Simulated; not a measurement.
The parent structure is CsHS (space group I4/m, No. 87; a cell from a computed database, its experimental status unchecked).

```
CELL_PARAMETERS angstrom
     -4.14536     4.14536     4.58840
      4.14536    -4.14536     4.58840
      4.14536     4.14536    -4.58840
ATOMIC_POSITIONS crystal
  Cs 0.25000 0.75000 0.50000
  Cs 0.75000 0.25000 0.50000
  Cs 0.26807 0.26807 0.00000
  Cs 0.73193 0.73193 0.00000
  H  0.08590 0.24031 0.32621
  H  0.91410 0.75969 0.67379
  H  0.24031 0.91410 0.15441
  H  0.75969 0.08590 0.84559
  S  0.24088 0.75086 0.99173
  S  0.75912 0.24914 0.00827
  S  0.75086 0.75912 0.50998
  S  0.24914 0.24088 0.49002
```

Cartesian axes are those of the cell as printed.

The values are results of r2SCAN, no spin-orbit coupling, not measurements.

Base values:

| Quantity | Result |
|---|---|
| Valence-band top at Γ | 0.00, -0.08, -0.15 eV |
| Hole mass | 0.59 mₑ along c, 2.4 mₑ across (at Γ) |

Modification: compressive biaxial strain of 4.98 % in the plane normal to [001], as in epitaxy on a mismatched substrate; the out-of-plane cell vector and the atoms relax.

Task: What does the calculation give for the valence-band top at Γ after the change?

Result: The valence-band top at Γ (three highest levels, from the VBM) becomes 0.00, -0.04, -0.04 eV (base: 0.00, -0.08, -0.15 eV).

Task: How does this affect the hole mass?

Result: The hole mass changes from 0.59 mₑ along c, 2.4 mₑ across (at Γ) to 2.1 mₑ out of plane, 0.91 mₑ in plane (at Γ).

Task: How does this affect the in-plane stress?

Result: The mean in-plane stress (compression positive) comes out as +2.0 GPa.

The levels and masses belong to the bands next to the band gap. Effective masses come from finite differences of ±0.01 Å⁻¹. No phonon test of stability was made.
